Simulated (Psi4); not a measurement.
Psi4 1.11, M06-2X/def2-tzvp: Zr(Me)3(H) ([CH3][ZrH]([CH3])[CH3]), 14 atoms. The geometry is a generated start, not checked to be a minimum at this level.

```yaml
task: gradient
method: m06-2x
basis: def2-tzvp
memory: 7 GB
scf_type: df (default)
guess: auto, which took SAD (default)
diis_max_vecs: 10 (default)
scf_initial_accelerator: adiis (default)
e_convergence: 1e-08 (default)
d_convergence: 1e-08 (default)
effective_core_potentials: those of the basis set, past Kr
basis functions (reference run): 193
grid points (reference run): 2558589
```

```xyz
14

Zr    -0.4904    -0.3964    -0.4293
C      1.6762    -0.6249    -0.9839
H      1.9871    -1.6765    -0.8245
H      2.3758     0.0147    -0.4219
H      1.8134    -0.3988    -2.0602
C     -0.5067    -0.9231     1.7549
H     -1.0433    -1.8848     1.8880
H     -1.0340    -0.1660     2.3642
H      0.5006    -1.0467     2.1860
C     -0.8397     1.8241    -0.4819
H     -1.5039     2.1435     0.3431
H     -1.3490     2.0845    -1.4327
H      0.0745     2.4379    -0.4232
H     -1.6605    -1.3877    -1.4787
```

Yardstick: the run with dft_radial_points = 200, dft_spherical_points = 974, dft_pruning_scheme = none (default), which is not proven converged either. Each setting ran once; only counts and results are compared.

Settings tried, all else as in the reference:
- dft_radial_points = 150, dft_spherical_points = 770
- dft_radial_points = 75 (default), dft_spherical_points = 302 (default), dft_pruning_scheme = robust
- dft_radial_points = 99, dft_spherical_points = 590, dft_pruning_scheme = treutler
- dft_radial_points = 75 (default), dft_spherical_points = 302 (default), dft_pruning_scheme = treutler
- dft_radial_points = 35, dft_spherical_points = 110
- dft_radial_points = 25, dft_spherical_points = 50
- dft_radial_points = 99, dft_spherical_points = 590
- dft_radial_points = 75 (default), dft_spherical_points = 434
- dft_radial_points = 99, dft_spherical_points = 590, dft_pruning_scheme = robust
- dft_radial_points = 50, dft_spherical_points = 194
- dft_radial_points = 75 (default), dft_spherical_points = 302 (default)

Which settings reproduce the reference to 10 meV/atom in energy, 100 meV/Å in forces (largest component)?

Within it: dft_radial_points = 150, dft_spherical_points = 770; dft_radial_points = 99, dft_spherical_points = 590, dft_pruning_scheme = robust; dft_radial_points = 99, dft_spherical_points = 590; dft_radial_points = 99, dft_spherical_points = 590, dft_pruning_scheme = treutler; dft_radial_points = 75 (default), dft_spherical_points = 302 (default), dft_pruning_scheme = treutler; dft_radial_points = 75 (default), dft_spherical_points = 302 (default); dft_radial_points = 75 (default), dft_spherical_points = 302 (default), dft_pruning_scheme = robust; dft_radial_points = 75 (default), dft_spherical_points = 434. At the edge (between 0.75 and 1.33 times the tolerance): dft_radial_points = 50, dft_spherical_points = 194. Outside: dft_radial_points = 25, dft_spherical_points = 50; dft_radial_points = 35, dft_spherical_points = 110.

| setting | grid points | energy against the reference | difference in forces (largest component) |
|---|---|---|---|
| the reference | 2558589 | — | — |
| dft_radial_points = 150, dft_spherical_points = 770 | 1527001 | −0.0025 meV/atom | 0.46 meV/Å |
| dft_radial_points = 99, dft_spherical_points = 590, dft_pruning_scheme = robust | 560762 | +0.15 meV/atom | 9.6 meV/Å |
| dft_radial_points = 99, dft_spherical_points = 590 | 774180 | +0.15 meV/atom | 9.6 meV/Å |
| dft_radial_points = 99, dft_spherical_points = 590, dft_pruning_scheme = treutler | 433154 | +0.45 meV/atom | 30 meV/Å |
| dft_radial_points = 75 (default), dft_spherical_points = 302 (default), dft_pruning_scheme = treutler | 177017 | +3.4 meV/atom | 43 meV/Å |
| dft_radial_points = 75 (default), dft_spherical_points = 302 (default) | 302363 | +3.1 meV/atom | 45 meV/Å |
| dft_radial_points = 75 (default), dft_spherical_points = 302 (default), dft_pruning_scheme = robust | 214769 | +3.1 meV/atom | 45 meV/Å |
| dft_radial_points = 75 (default), dft_spherical_points = 434 | 434225 | +3.1 meV/atom | 45 meV/Å |
| dft_radial_points = 50, dft_spherical_points = 194 | 131355 | +11 meV/atom | 120 meV/Å |
| dft_radial_points = 25, dft_spherical_points = 50 | 17016 | +16 meV/atom | 210 meV/Å |
| dft_radial_points = 35, dft_spherical_points = 110 | 52303 | +5.5 meV/atom | 260 meV/Å |

Total energies are compared; such shifts often cancel in part in energy differences. The gradients leave out the derivatives of the grid weights. No test of the SCF solution's stability was run. The tolerance is a choice made for this comparison.
